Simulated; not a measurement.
Start of a relaxation of tetragonal MoSi2 (1 0 1) on diamond (1 1 1) (film strained to the substrate, started from cuts of the bulks and a machine-learned relaxation; slabs C70 and Mo8Si12, which can lie off the formulas), prepared with a machine-learned potential:

```xyz
90
Lattice="6.6818 0.0000 0.0705 1.4318 4.1333 0.0261 -0.2014 -1.3083 25.2324" Properties=species:S:1:pos:R:3 pbc="T T T"
C      6.4958     2.8975     1.3915
C      4.1007     3.7517     1.3716
C      4.5813     1.2441     1.3787
C      2.1914     2.0737     1.3291
C      0.2820     0.4250     1.3589
C      5.5557     0.1472     0.9313
C      3.1688     0.9889     0.8932
C      5.0563     2.6270     0.9454
C      2.6609     3.4706     0.9122
C      0.7591     1.7832     0.9025
C      5.9806     1.5194     3.4832
C      3.5966     2.3465     3.4511
C      5.5052     3.9988     3.4793
C      1.6885     0.6941     3.4345
C      1.2093     3.1691     3.4354
C      6.4650     2.8984     2.9745
C      4.0799     3.7293     2.9511
C      4.5583     1.2429     2.9537
C      2.1716     2.0720     2.9236
C      0.2603     0.4172     2.9230
C      5.4780     0.1329     5.5356
C      3.0932     0.9610     5.5116
C      5.0001     2.6141     5.5370
C      2.6148     3.4401     5.5135
C      0.7053     1.7861     5.4915
C      5.9604     1.5132     5.0311
C      3.5752     2.3403     5.0025
C      4.0524    -0.1406     5.0030
C      1.6670     0.6869     4.9828
C      1.1883     3.1645     4.9840
C      6.4066     2.8822     7.6144
C      4.0203     3.7098     7.5903
C      4.4977     1.2295     7.5898
C      2.1112     2.0561     7.5669
C      0.2016     0.4020     7.5426
C      5.4572     0.1281     7.0814
C      3.0718     0.9558     7.0577
C      4.9800     2.6087     7.0828
C      2.5939     3.4350     7.0596
C      0.6847     1.7812     7.0366
C      5.9017     1.4994     9.6679
C      3.5161     2.3270     9.6431
C      3.9936    -0.1552     9.6410
C      1.6059     0.6721     9.6181
C      1.1294     3.1521     9.6229
C      6.3860     2.8777     9.1600
C      2.5674    -0.4279     9.1095
C      4.4762     1.2251     9.1359
C      2.0900     2.0517     9.1128
C      0.1799     0.3979     9.0886
C      5.3946     0.1191    11.7164
C      3.0115     0.9434    11.6796
C      4.9170     2.5947    11.7252
C      2.5315     3.4231    11.7022
C      0.6227     1.7688    11.6737
C      5.8788     1.4963    11.2174
C      3.4934     2.3241    11.1919
C      3.9718    -0.1598    11.1896
C      1.5832     0.6677    11.1668
C      1.1067     3.1494    11.1736
C      6.3252     2.8729    13.7531
C      2.5019    -0.4208    13.7085
C      4.3961     1.2053    13.7584
C      2.0350     2.0292    13.6998
C      0.1042     0.3864    13.6964
C      5.3723     0.1206    13.2921
C      2.9865     0.9377    13.2455
C      4.8834     2.5925    13.3111
C      2.5045     3.4248    13.2949
C      0.5991     1.7542    13.2501
Mo     5.0617    -0.4842    15.6666
Mo     2.7613     1.1300    15.5664
Mo     5.9607     2.4806    18.4537
Mo     1.6412     0.5616    18.4316
Mo     4.8635     1.7637    21.4388
Mo     0.9897    -0.4101    21.3903
Mo     4.2137     0.7374    24.2494
Mo     0.0448    -1.0930    24.2662
Si     1.6794     2.8744    17.1868
Si     4.1752     0.7559    17.7043
Si     6.9156     1.1324    16.2933
Si     2.7450    -1.1493    16.5969
Si     7.4048     1.9685    20.5788
Si     3.4364    -0.0556    20.2714
Si     5.9537     0.1740    19.5568
Si     3.3082     2.3322    19.3752
Si     6.6047     1.2338    23.3946
Si     2.5143    -0.9780    23.4583
Si     5.1531    -0.6318    22.3369
Si     2.4294     1.3956    22.5498
```

The numbers are results of PBE (plane waves to 420 eV, PAW), not measurements. Scalar-relativistic, without spin–orbit coupling; the runs are not spin-polarised. Its k-point mesh 4×6×1, Fermi–Dirac width 0.05 eV.

Held fixed: cell quantities a, b, gamma; free forces relaxed under 0.04 eV/Å.

Q: What does it relax into, and how much energy is released?

A: The energy falls by 2.093 eV, and the end has space group P-1.

```xyz
90
Lattice="6.6788 -0.0006 0.2094 1.4309 4.1331 0.0715 0.3242 -1.2132 25.1698" Properties=species:S:1:pos:R:3 pbc="T T T"
C      6.7373     2.8199     1.5051
C      4.3574     3.6692     1.4419
C      4.8345     1.1700     1.4792
C      2.4335     1.9939     1.3480
C      0.5329     0.3431     1.3337
C      5.7920     0.0700     1.0330
C      3.4360     0.9283     0.9360
C      5.3161     2.5447     1.0458
C      2.9276     3.3733     0.9101
C      1.0143     1.7140     0.8642
C      6.1873     1.4299     3.5916
C      3.7986     2.2584     3.5128
C      5.7087     3.9092     3.5921
C      1.8936     0.6064     3.4477
C      1.4138     3.0800     3.4467
C      6.6794     2.8103     3.1012
C      4.2925     3.6475     3.0387
C      4.7710     1.1535     3.0501
C      2.3821     1.9844     2.9572
C      0.4795     0.3279     2.9141
C      5.6431     0.0384     5.6303
C      3.2578     0.8663     5.5600
C      5.1652     2.5187     5.6310
C      2.7802     3.3465     5.5613
C      0.8729     1.6928     5.4929
C      6.1379     1.4198     5.1436
C      3.7496     2.2489     5.0691
C      4.2275    -0.2351     5.0718
C      1.8429     0.5952     5.0038
C      1.3655     3.0730     5.0029
C      6.5312     2.7809     7.7388
C      4.1461     3.6077     7.6702
C      4.6235     1.1279     7.6693
C      2.2388     1.9556     7.6003
C      0.3300     0.3022     7.5294
C      5.5940     0.0289     7.1782
C      3.2088     0.8564     7.1089
C      5.1161     2.5086     7.1788
C      2.7314     3.3363     7.1098
C      0.8237     1.6832     7.0402
C      5.9894     1.3911     9.7761
C      3.6053     2.2152     9.7099
C      4.0811    -0.2641     9.7038
C      1.6966     0.5662     9.6358
C      1.2170     3.0443     9.6354
C      6.4820     2.7714     9.2862
C      2.6662    -0.5352     9.1476
C      4.5747     1.1177     9.2178
C      2.1897     1.9455     9.1481
C      0.2809     0.2927     9.0773
C      5.4446     0.0032    11.7935
C      3.0624     0.8167    11.7403
C      4.9728     2.4798    11.8219
C      2.5838     3.3107    11.7290
C      0.6755     1.6538    11.6779
C      5.9411     1.3841    11.3324
C      3.5563     2.2058    11.2662
C      4.0305    -0.2754    11.2599
C      1.6462     0.5550    11.1870
C      1.1676     3.0342    11.1875
C      6.3405     2.7501    13.9148
C      2.4882    -0.5972    13.7715
C      4.4272     1.0908    13.8690
C      2.0388     1.9194    13.7332
C      0.1320     0.2611    13.6748
C      5.3911    -0.0121    13.3740
C      2.9976     0.7950    13.3370
C      4.9215     2.4702    13.4310
C      2.5204     3.2942    13.3001
C      0.6175     1.6442    13.2740
Mo     5.5676    -0.1471    15.6634
Mo     3.0449     1.8285    15.6223
Mo     6.2863     3.0921    18.6102
Mo     2.2473     1.0323    18.4345
Mo     5.4315     2.2184    21.5144
Mo     1.3926     0.1585    21.3390
Mo     4.6340     1.4224    24.3267
Mo     0.6804    -0.7350    24.2140
Si     2.0860     3.4129    17.3914
Si     4.7768     1.2884    17.5865
Si     7.2132     1.6313    16.5364
Si     3.1475    -0.5531    16.5198
Si     7.9297     2.5176    20.5902
Si     3.8987     0.4392    20.4460
Si     6.4282     0.7324    19.5682
Si     3.7798     2.8116    19.5032
Si     7.1444     1.6193    23.6220
Si     3.1008    -0.3294    23.3581
Si     5.5927    -0.1622    22.5572
Si     2.9022     1.9621    22.3629
```
